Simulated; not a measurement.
## CrPdO2, response to strain

The parent structure is CrPdO$_{2}$ (space group R-3m, No. 166; ferromagnetic; a model cell, its experimental status unchecked; relaxed with 0.1 eV smearing).

```cif
data_Cr3O6Pd3
_chemical_formula_sum 'Pd3 Cr3 O6'
_space_group_name_H-M_alt 'R-3m :H'
_space_group_IT_number 166
_space_group_name_Hall '-R 3 2"'
_cell_length_a 2.96808
_cell_length_b 2.96808
_cell_length_c 18.13967
_cell_angle_alpha 90.000
_cell_angle_beta 90.000
_cell_angle_gamma 120.000
loop_
_atom_site_label
_atom_site_type_symbol
_atom_site_symmetry_multiplicity
_atom_site_Wyckoff_symbol
_atom_site_fract_x
_atom_site_fract_y
_atom_site_fract_z
_atom_site_occupancy
Pd1 Pd 3 a 0.00000 0.00000 0.00000 1
Cr1 Cr 3 b 0.00000 0.00000 0.50000 1
O1 O 6 c 0.00000 0.00000 0.11199 1
```
(The calculation used a cell of 4 atoms; values per cell refer to that cell.)

Strains are applied to the cell and any free atomic positions relax.

Method: PBE/PAW, without spin-orbit coupling.

Notes on the quantities. pressure: mean of the normal stresses, compression positive.

```json
[
 {"isotropic strain (%)": "-2.7", "pressure (GPa)": "18.1"},
 {"isotropic strain (%)": "-2.22", "pressure (GPa)": "?"},
 {"isotropic strain (%)": "0", "pressure (GPa)": "0.0"},
 {"isotropic strain (%)": "1.75", "pressure (GPa)": "-8.3"},
 {"isotropic strain (%)": "2.24", "pressure (GPa)": "-10.2"},
 {"isotropic strain (%)": "5.67", "pressure (GPa)": "-19.7"}
]
```

Fit P = P₀ − Bδ + Cδ² with δ = (1 + ε)³ − 1 to the rows shown and predict the withheld row.

Least squares on the printed values gives P₀ = 0.4 GPa, B = 188 GPa (at held cell shape), C = 427 GPa (largest residual 0.4 GPa); this predicts 14.5 GPa, and the run gives 14.4 GPa, in agreement.

No phonon test of stability was made. No Hubbard U is applied and the magnetic state is the run's own (CrPdO2 ferromagnetic); small cells can't hold the antiferromagnetic order that many such compounds have, so gaps and moments can be off.
